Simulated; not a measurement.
**Stacking variants in As**

Consider As in the A7 type structure (space group R-3m, No. 166; layered).

```xyz
2
Lattice="1.8805 1.0857 3.5778 -1.8805 1.0857 3.5778 0.0000 -2.1714 3.5778" Properties=species:S:1:pos:R:3 pbc="T T T"
As     0.0000     0.0000     2.4258
As     0.0000     0.0000     8.3078
```

Each stacking is fully relaxed; shifts [u, v] are in units of the layer's in-plane vectors (at 120° in hexagonal layers), while a₁, a₂ are such vectors taken at 60°.

Computed with r2SCAN+rVV10, PAW, 500 eV (no SOC).

Q: A7 arsenic itself has no gap at this level, and only one of these stackings has one. Which?
A. two layers a cell, second turned by 180° and shifted by [0, 0], start P6_3mc
B. two layers a cell, second shifted by (a₁+a₂)/3, start P-3m1
C. one layer a cell, next layer shifted by [0, 0], start P-3m1

A: B, two layers a cell, second shifted by (a₁+a₂)/3, start P-3m1. Computed: two layers a cell, second turned by 180° and shifted by [0, 0], start P6_3mc: zero; one layer a cell, next layer shifted by [0, 0], start P-3m1: zero; two layers a cell, second shifted by (a₁+a₂)/3, start P-3m1: 0.33 eV

Stability against distortions was not tested.
